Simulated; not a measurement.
Start from Mg in the hcp (Mg type) structure (space group P6_3/mmc, No. 194; a = 3.175 Å, c = 5.163 Å; relaxed with 0.1 eV smearing on a 21×21×11 k-mesh). Axes: x lies along a and z along c of the hexagonal cell.

All numbers come from Kohn–Sham DFT with the PBEsol functional, run with PAW and 420 eV plane waves, no spin-orbit coupling.

Base values:

```
Property                         Value
-----------------------------  -------
Band gap                          zero
Shortest interatomic distance  3.166 Å
```

It is then changed as follows: uniaxial stress, 0.5 GPa tension along z, with the cell and atoms free to relax against it.

What does the calculation give for the strain response after the change?

The strain response (xx, yy, zz) comes out as (−0.17, −0.17, +0.83) %, with the same mesh and smearing before and after. Take it as rough: with 0.05 eV smearing on a 17×17×9 mesh, the unloaded cell relaxes to a = 3.167 Å and c = 5.189 Å, a shift comparable to these strains.

What happens to the band gap?

The band gap is still zero.

Estimate the effect on the shortest interatomic distance.

The shortest interatomic distance goes up by 0.004 Å, from 3.166 Å to 3.170 Å. These are different pairs of atoms: in the base the shortest distance joins neighbouring layers, which the tension pulls apart. Under load it lies within a layer, where the distance has shrunk from 3.175 Å to 3.170 Å. So small a change, and which pair is shortest, depend on the mesh and smearing.

Estimate the effect on the energy relative to the base.

The energy hardly moves.

Stability under load was not tested beyond the relaxation.
